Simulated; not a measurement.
# A computed series for Al2Cu: point defects

Take a 12-atom supercell of Al$_{2}$Cu (space group I4/mcm, No. 140; a = 6.0062 Å, c = 4.7905 Å) at its relaxed geometry as the base.

One neutral defect a cell, atoms relaxed at fixed cell.

Method: r2SCAN, scalar-relativistic without spin-orbit coupling, earlier PAW set.

| variant | largest displacement of a host atom from its site in the perfect cell | pressure |
|---|---|---|
| perfect supercell | – | 0.1 GPa |
| Al vacancy | 0.11 Å | … |
| H interstitial (started 1.73 Å from the nearest host atom) | … | … |
| Mg on a Al site, unshaken start | 0.20 Å | 2.5 GPa |
| Pt on a Cu site | … | 3.9 GPa |
| Li interstitial (started 1.73 Å from the nearest host atom) | 0.83 Å | 9.9 GPa |

Question: What belongs in the blanks?

Answer: 
- Al vacancy, pressure: -2.4 GPa
- H interstitial (started 1.73 Å from the nearest host atom), largest displacement of a host atom from its site in the perfect cell: 0.30 Å
- H interstitial (started 1.73 Å from the nearest host atom), pressure: 4.0 GPa
- Pt on a Cu site, largest displacement of a host atom from its site in the perfect cell: 0.09 Å

In so small a cell the defect repeats every few ångströms: this is an ordered compound, not a dilute defect. Mg started with all atoms on the perfect crystal's sites, but the supercell's shape leaves that start no symmetry (P1); the other defects started slightly shaken. The final runs are not spin-polarised.
